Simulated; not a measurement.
System: interstitial Li in InF3 (R-3c) (charge state +1). Calculation: PBE, PAW (plane waves to 420 eV).

Cell of 96 host sites held at the relaxed PBE lattice; the Γ point alone; Fermi-Dirac width 0.01 eV, spin-restricted; finite-size errors left in. Static, classical nuclei. The charge state is imposed; whether it is stable for some Fermi level was not computed. Sites that were not tried may lie lower.

Barriers: single points on a 2×2×2 k-point mesh shifted by half a step along c at the bands' geometries.

A. Li moves alone to another site; the atom moves 3.39 Å along (-0.67, -0.33, 0.07) of the unit cell; the moving atom starts with neighbours 3 F at 2.10, 3 F at 2.22 Å and ends with 3 F at 2.10, 3 F at 2.22 Å; saddle order not checked, on a symmetry element.
B. Li moves alone to another site; the atom moves 1.37 Å along (0.00, 0.00, -0.09) of the unit cell; the moving atom starts with neighbours 3 F at 2.10, 3 F at 2.22 Å and ends with 3 F at 2.10, 3 F at 2.22 Å; saddle order not checked, on a symmetry element.

A band can be held on a symmetry element, so unchecked saddle points there may be too high.

Task: Rank these by forward barrier (lowest first), as PBE, PAW gives it.

Result: B (0.056 eV), A (0.35 eV)
